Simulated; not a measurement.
A (5,5) gold nanotube, off equilibrium:

```
CELL_PARAMETERS angstrom
     19.00000     0.00000     0.00000
      0.00000    18.50000     0.00000
      0.00000     0.00000     2.74000
ATOMIC_POSITIONS crystal
  Au 0.69877 0.50000 0.00000
  Au 0.66081 0.61999 0.50000
  Au 0.56142 0.69415 0.00000
  Au 0.43858 0.69415 0.50000
  Au 0.33919 0.61999 0.00000
  Au 0.30123 0.50000 0.50000
  Au 0.33919 0.38001 0.00000
  Au 0.43858 0.30585 0.50000
  Au 0.56142 0.30585 0.00000
  Au 0.66081 0.38001 0.50000
```

These are PBE (plane waves to 420 eV, PAW) values and carry that method's errors. Mesh 1×1×22. No spin polarisation. Periodic along z alone, with about 11 Å of vacuum beside it. A hypothetical model, rolled from the flat sheet. Values not marked SOC lack spin–orbit coupling. Fermi–Dirac width 0.05 eV.

Problem. What forces act on the atoms (eV/Å, in the order given)?

Solution. 
| atom | Fx | Fy | Fz |
|---|---|---|---|
| Au1 | 0.258 | 0.000 | 0.000 |
| Au2 | 0.208 | 0.151 | 0.000 |
| Au3 | 0.080 | 0.245 | 0.000 |
| Au4 | -0.080 | 0.245 | 0.000 |
| Au5 | -0.208 | 0.151 | 0.000 |
| Au6 | -0.258 | 0.000 | 0.000 |
| Au7 | -0.208 | -0.151 | 0.000 |
| Au8 | -0.080 | -0.245 | 0.000 |
| Au9 | 0.080 | -0.245 | 0.000 |
| Au10 | 0.208 | -0.151 | 0.000 |
